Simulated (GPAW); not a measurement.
GPAW run on the (001) slab of Y (cut from a parent of space group no. 194; 4 atoms in the cell): self-consistent single point.

Method: PBE, GPAW PAW datasets PBE (gpaw-data 1.0.1) (plane waves; GPAW).

The change in words: lattice scaled in the plane by 0.98. Reference geometry:
```
Y
1.0
    3.63752     0.00000     0.00000
   -1.81876     3.15018     0.00000
    0.00000     0.00000    24.73850
Y
4
Direct
  0.00000   0.00000   0.67662
  0.00000   0.00000   0.44113
  0.33333   0.66667   0.32338
  0.66667   0.33333   0.55887
```

Reference input (self-consistent single point, DFT PBE, plane waves, GPAW PAW datasets PBE (gpaw-data 1.0.1)): mode = pw; ecut = 600 eV; xc = PBE; kpts = 10 10 1; mesh shift (steps) = 0 0 0; occupations.name = methfessel-paxton; occupations.width = 0.2 eV; occupations.order = 0; nbands = -10; convergence.density = 1e-05 e/electron; convergence.energy = 1e-05 eV/electron; symmetry.symmorphic = false. This run's input differs from it in these lines:

```diff
@@ -5,4 +5,4 @@
 atoms = Atoms(['Y', 'Y', 'Y', 'Y'],
-              cell=[[3.637517, 0.000000, 0.000000],
-                    [-1.818759, 3.150182, 0.000000],
+              cell=[[3.564767, 0.000000, 0.000000],
+                    [-1.782384, 3.087178, 0.000000],
                     [0.000000, 0.000000, 24.738500]],
```

Output, abridged:

```
     iter     time        total  log10-change:
                         energy   eigst   dens
iter:   1 --:--:--   -18.642402
iter:   2 --:--:--   -17.874196   -1.12  -1.16
iter:   3 --:--:--   -17.725219   -2.26  -1.28
iter:   4 --:--:--   -18.291424   -1.92  -1.36
iter:   5 --:--:--   -17.467828   -1.85  -1.13
   [... 4 lines left out ...]
iter:  10 --:--:--   -17.370517   -3.60  -2.17
iter:  11 --:--:--   -17.366959   -4.05  -2.24
iter:  12 --:--:--   -17.365349   -3.74  -2.34
iter:  13 --:--:--   -17.365329   -3.97  -2.50
iter:  14 --:--:--   -17.365382c  -4.45  -2.82
iter:  15 --:--:--   -17.364722   -4.75  -2.92
   [... lines left out ...]
iter:  21 --:--:--   -17.364878c  -6.07  -3.48
iter:  22 --:--:--   -17.364717c  -6.57  -3.50
iter:  23 --:--:--   -17.364751c  -6.98  -3.76
iter:  24 --:--:--   -17.364785c  -6.95  -3.68
iter:  25 --:--:--   -17.364779c  -7.21  -3.99
iter:  26 --:--:--   -17.364778c  -7.66c -4.24
iter:  27 --:--:--   -17.364768c  -7.83c -4.32
iter:  28 --:--:--   -17.364783c  -7.95c -4.44
iter:  29 --:--:--   -17.364776c  -8.61c -4.46
iter:  30 --:--:--   -17.364763c  -8.33c -4.39
iter:  31 --:--:--   -17.364772c  -8.14c -4.37
iter:  32 --:--:--   -17.364772c  -8.78c -4.95
iter:  33 --:--:--   -17.364772c  -9.25c -5.07c
Converged after 33 iterations.

Dipole moment: (-0.069544, 0.040151, -0.003201) |e|*Ang

Energy contributions relative to reference atoms: (reference = -368365.535731)

Kinetic:         -1.079704
Potential:       +3.864726
External:        +0.000000
XC:             -19.439807
Entropy (-ST):   -0.174731
Local:           -0.622621
SIC:             +0.000000
--------------------------
Free energy:    -17.452138
Extrapolated:   -17.364772

Showing only first 2 kpts
 Kpt  Band  Eigenvalues  Occupancy
  0    20      1.63014    0.34325
  0    21      1.66872    0.22227
  0    22      2.06361    0.00006
  0    23      2.37259    0.00000

  1    20      1.63426    0.32863
  1    21      1.69650    0.15649
  1    22      1.91173    0.00329
  1    23      2.32987    0.00000

Fermi level: 1.49611

No gap
No difference between direct/indirect transitions
Energy (eV): -17.364772

Forces in eV/Ang:
  0 Y     0.00000   -0.00000   -0.18660
  1 Y    -0.00000    0.00000   -0.20008
  2 Y     0.00000   -0.00000    0.15602
  3 Y    -0.00000    0.00000    0.23007

Stress tensor:
     0.000547     0.000000     0.000000
     0.000000     0.000547     0.000000
     0.000000     0.000000     0.003303
Stress (GPa, Voigt): [0.0876 0.0876 0.5293 0.     0.     0.    ]
```

The run converged in 33 iterations. GPAW prints stress with tension positive. Against the reference run the free energy drops by 9.3 meV/atom and the largest force goes from 0.258 to 0.230 eV/Å.

The starting cell was generated: these elements placed on a structure prototype, without a prior relaxation; it need not be a known phase or ordering of this composition. The slab is cut from that crystal, and its faces are unrelaxed. Its lattice was rescaled in the plane by a random factor within 2.5 % of one. For this run, on top of that: lattice scaled in the plane by 0.98. The two faces of this cut differ, and no dipole correction was used.

Cost on one core of a shared machine: roughly 2 min.
